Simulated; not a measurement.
The reference is Si in the diamond structure (space group Fd-3m, No. 227; a = 5.470 Å).

The values are results of plane-wave PAW DFT at the PBE level (unnamed code 420 eV), scalar-relativistic without spin-orbit coupling, not measurements.

One change was made to it. Results:

The band gap changes from 0.61 eV to zero; the shortest interatomic distance increases by 0.513 Å (2.369 Å → 2.882 Å).

Which change produced these results?
A) Si → Sn
B) Si → Ge
C) Si → Pt

A, Si → Sn. For comparison, the shortest interatomic distance in the other runs: Si → Ge gives 2.495 Å; Si → Pt gives 2.501 Å.

Whether these cells are dynamically stable was not tested. As relaxed here, Pt is a hypothetical phase, not in the database extracts checked. The final runs are not spin-polarised. Pt lies near a magnetic instability that expansion can trigger; it was not tested. Pt has a high density of states at the Fermi level and may be magnetic at this level. A zero or small gap of Ge can be the functional's error rather than a property of the material.
